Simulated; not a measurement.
**A computed series for WSi2: response to strain**

The parent structure is WSi$_{2}$ (space group I4/mmm, No. 139; a = 3.229 Å, c = 7.870 Å; relaxed with 0.1 eV smearing). Axes: x, y, z lie along a, b, c of the conventional cell.

Strains are applied to the cell and any free atomic positions relax.

Levels (PAW, earlier PAW set): PBE (420 eV, scalar-relativistic without spin-orbit coupling); PBEsol (420 eV, spin-orbit coupling left out).

The base cell above is that of PBE; each level relaxes its own structures.

Notes on the quantities. energy relative to the base: free energy F.

```tsv
case	energy relative to the base, PBE	energy relative to the base, PBEsol
uniaxial strain ε_zz = +4.45 %	+38 meV/atom	+40 meV/atom
strain tensor (xx, yy, zz, yz, xz, xy) = (+1.29, −0.68, −0.06, +0.01, −0.27, +1.60) %	+11 meV/atom	(withheld)
strain tensor (xx, yy, zz, yz, xz, xy) = (+1.17, +1.44, −2.72, −0.31, −0.55, −1.59) %	+29 meV/atom	(withheld)
```

**Question.** What belongs in the blanks?

**Answer.** 
- strain tensor (xx, yy, zz, yz, xz, xy) = (+1.29, −0.68, −0.06, +0.01, −0.27, +1.60) %, energy relative to the base, PBEsol: +12 meV/atom
- strain tensor (xx, yy, zz, yz, xz, xy) = (+1.17, +1.44, −2.72, −0.31, −0.55, −1.59) %, energy relative to the base, PBEsol: +30 meV/atom

PBE lies below PBEsol in every row, by 0.4 meV/atom to 1.5 meV/atom. They put the cases in the same order.

Whether these cells are dynamically stable was not tested. The final runs are not spin-polarised.
